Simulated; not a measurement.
Antifluorite K₂Te was calculated with r²SCANh (plane waves, PAW).

Settings: plane-wave cutoff 520 eV, 6×6×6 k mesh, Fermi–Dirac smearing 0.01 eV, scalar-relativistic PAW data made under PBE.

The volume scan:

| V (Å³/atom) | E − E_lowest (meV/atom) |
|---|---|
| 43.266 | 5.57 |
| 44.379 | 1.38 |
| 45.543 | 0.00 |
| 46.682 | 1.24 |
| 47.820 | 4.71 |

### Question
Fit the third-order Birch–Murnaghan equation and give B0 and B′.

### Answer
V0 = 45.535 Å³/atom, B0 = 14.4 GPa, B′ = 4.4 (fit to the energies at full precision).

Note: the relaxation could not lower the start's symmetry, so the cell can be a saddle point above a distorted one.

Spin–orbit coupling is not included.

The result took around 29 core-minutes (rough).

The program is a code for electronic structure.
